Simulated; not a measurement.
CdIn2Te4, pressure series

The reference is CdIn₂Te₄ (space group I-4, No. 82; a = 6.2338 Å, c = 12.4200 Å).

Cell and atoms are relaxed at each pressure.

All numbers come from PBEsol (PAW, scalar-relativistic without spin-orbit coupling).

Notes on the quantities. enthalpy: H = E + PV relative to the base's energy.

```csv
change,lattice parameter a,enthalpy
base,6.234 Å,–
pressure 0.9 GPa,6.163 Å,+0.19 eV/atom
pressure 2.1 GPa,[?],+0.44 eV/atom
pressure 4.5 GPa,[?],+0.91 eV/atom
```

### Question
Complete the table.

### Answer

- pressure 2.1 GPa, lattice parameter a: 6.089 Å
- pressure 4.5 GPa, lattice parameter a: 5.977 Å

Load acts through the strain it causes; cell and atoms are relaxed under it. Whether these cells are dynamically stable was not tested.
